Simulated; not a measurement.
Step 7 of a relaxation of a melt-quenched model of amorphous Al28O42Mo. It is a model cell: composition and starting density were chosen by hand, and all elements were melted together.

```xyz
71
Lattice="9.1380 0.0000 0.0000 0.0000 9.1380 0.0000 0.0000 0.0000 9.1380" Properties=species:S:1:pos:R:3 pbc="T T T"
Al     6.7716     6.4621     0.4839
Al     0.5881     3.5551     0.6758
Al     0.7987     5.0719     7.0670
Al     3.7366     2.4895     6.4094
Al     0.3848     2.0454     7.1911
Al     2.2216     4.2711     4.4642
Al     5.5537     8.2327     7.8524
Al     3.3952     6.6035     6.1137
Al     7.2689     0.5331     5.8871
Al     3.4412     2.2056     0.6312
Al     1.6182     8.4462     3.6917
Al     5.8775     5.5286     6.5206
Al     7.8865     1.2936     0.5783
Al     4.0683     0.8892     4.0095
Al     0.9574     1.8416     2.8504
Al     4.5446     3.8500     2.9965
Al     3.4981     4.7634     8.7741
Al     8.4438     6.9319     5.3839
Al     2.8315     8.0863     0.4258
Al     2.1883     5.9450     1.9680
Al     2.6335     0.0057     6.7150
Al    -0.1331     8.2797     8.2847
Al     5.3744     0.1793     1.5851
Al     6.8602     2.1822     2.9882
Al     5.8590     7.3164     3.9486
Al     8.2667     8.0129     2.3973
Al     6.0542     3.2922     8.4977
Al     7.6090     3.6480     5.3632
O      0.0302     6.7395     7.0281
O      8.4038     7.3333     0.6470
O      1.6422     8.6216     8.3420
O      1.6656     4.3490     8.4554
O      7.1640     8.1529     4.9525
O      9.1171     3.6197     6.3756
O      3.7166     3.3427     4.8381
O      4.1550     2.9043     8.1389
O      4.9208     6.4367     5.1617
O      6.1755     1.9291     0.5196
O      2.0298     5.3932     5.8204
O      5.5896     7.9017     0.4861
O      0.1654     0.2095     3.1300
O      4.1220     0.8804     5.7678
O      6.2576     0.5667     7.2830
O      6.5568     6.8009     7.5886
O      2.1129     1.7668     6.9066
O      8.8835     0.4445     6.6831
O      3.0919     6.2869     0.4582
O      3.1705     5.1681     3.2298
O      3.8417     7.9572     7.3894
O      8.6919     2.6219     8.6589
O      3.9314     3.8198     1.2341
O      4.9671     1.9558     2.8913
O      0.8934     3.3538     3.8348
O      6.3182     3.7352     6.7241
O      6.3376     3.9693     3.3021
O      6.4289     4.7749     0.2033
O      4.8134     8.5708     3.2440
O      2.3960     0.9660     3.5881
O      4.1987     5.3561     7.2632
O      0.6777     5.0087     1.7352
O      0.0861     6.9093     3.7428
O      7.2629     1.9253     4.7714
O      2.2918     7.9935     5.3313
O      8.4244     2.5969     2.0362
O      3.7714     0.4831     0.7480
O      7.0673     0.3881     2.1900
O      7.3842     5.4972     5.2448
O      1.7413     2.2734     1.2247
O      6.8623     6.6742     2.5836
O      2.1395     7.7183     2.1386
Mo     8.3109     4.8870     3.1841
```

Calculation: PBE, scalar-relativistic without spin-orbit coupling (plane waves to 420 eV, PAW). Sampling: the zone centre alone; Fermi-Dirac width 0.02 eV; no spin polarisation.

Question: List the forces that the calculation returns.

Answer: 
```tsv
atom	Fx	Fy	Fz
Al1	0.04	0.11	-0.10
Al2	0.06	0.05	0.08
Al3	-0.01	0.20	-0.14
Al4	0.10	-0.03	-0.03
Al5	0.15	0.18	-0.16
Al6	0.03	0.09	0.07
Al7	-0.06	0.16	0.00
Al8	-0.06	0.10	-0.01
Al9	0.03	0.10	-0.06
Al10	-0.16	0.02	0.02
Al11	-0.07	-0.17	0.03
Al12	-0.03	-0.05	0.00
Al13	-0.09	0.12	-0.11
Al14	0.01	-0.09	0.22
Al15	-0.21	0.14	0.06
Al16	-0.03	0.01	0.05
Al17	-0.02	-0.07	-0.01
Al18	-0.13	-0.02	0.09
Al19	0.00	-0.08	0.02
Al20	0.01	-0.04	-0.06
Al21	-0.05	-0.06	0.00
Al22	0.13	0.15	0.15
Al23	-0.05	0.23	0.01
Al24	0.07	0.03	-0.03
Al25	-0.09	0.13	0.09
Al26	-0.27	0.20	0.05
Al27	0.07	-0.14	0.11
Al28	-0.13	-0.11	0.09
O29	0.22	-0.16	0.01
O30	-0.02	-0.15	-0.07
O31	0.01	-0.07	-0.17
O32	-0.08	0.01	0.07
O33	-0.02	-0.04	0.08
O34	0.02	-0.09	0.05
O35	-0.02	0.04	-0.01
O36	-0.05	0.03	0.01
O37	0.04	-0.02	-0.01
O38	0.08	-0.02	-0.11
O39	-0.05	-0.11	-0.03
O40	0.09	-0.10	0.15
O41	0.19	-0.21	-0.10
O42	0.02	0.05	-0.03
O43	-0.08	-0.17	-0.01
O44	-0.01	-0.05	0.06
O45	0.00	0.02	0.05
O46	0.03	0.00	-0.18
O47	0.00	0.04	0.03
O48	0.01	-0.02	-0.01
O49	0.02	-0.05	0.08
O50	-0.12	-0.01	0.22
O51	0.09	-0.05	0.01
O52	-0.03	0.02	-0.07
O53	0.05	0.02	-0.02
O54	0.05	-0.09	0.00
O55	0.09	0.08	-0.04
O56	-0.20	0.12	-0.06
O57	0.02	-0.06	-0.04
O58	-0.05	-0.01	-0.07
O59	-0.10	0.04	-0.08
O60	0.02	0.02	0.03
O61	0.15	-0.12	-0.03
O62	0.00	0.05	0.04
O63	0.04	0.02	0.01
O64	0.14	0.01	0.07
O65	0.05	-0.11	-0.01
O66	-0.05	-0.13	0.07
O67	0.10	-0.08	-0.16
O68	0.01	0.05	-0.10
O69	0.20	-0.05	-0.16
O70	-0.12	-0.06	0.03
Mo71	0.00	0.26	0.10
```
(forces in eV/Å)
